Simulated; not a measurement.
Take ZnSe in the zinc blende structure (space group F-43m, No. 216; a = 5.733 Å) as the base. Axes: x, y, z lie along the cube axes.

Calculations: PBE/PAW, without spin-orbit coupling.

For the base:

```
Property                 Value
-------------  ---------------
Gap character      direct at Γ
Electron mass  0.090 mₑ (at Γ)
```

Perturbation: uniaxial stress, 2 GPa tension along z, with the cell and atoms free to relax against it.

### Question
How does this affect the mean lateral Poisson ratio?

### Answer
The mean lateral Poisson ratio comes out as 0.35.

### Question
What happens to the gap character?

### Answer
The gap character is still direct at Γ.

### Question
What does the calculation give for the electron mass after the change?

### Answer
The electron mass becomes 0.090 mₑ along z, 0.084 mₑ across (at Γ) (base: 0.090 mₑ (at Γ)).

### Question
Predict the new energy relative to the base.

### Answer
The energy increases by 5.6 meV/atom.

Load acts through the strain it causes; cell and atoms are relaxed under it. Effective masses come from finite differences of ±0.01 Å⁻¹. Stability under load was not tested beyond the relaxation. k-point labels follow each cell's own Brillouin zone.
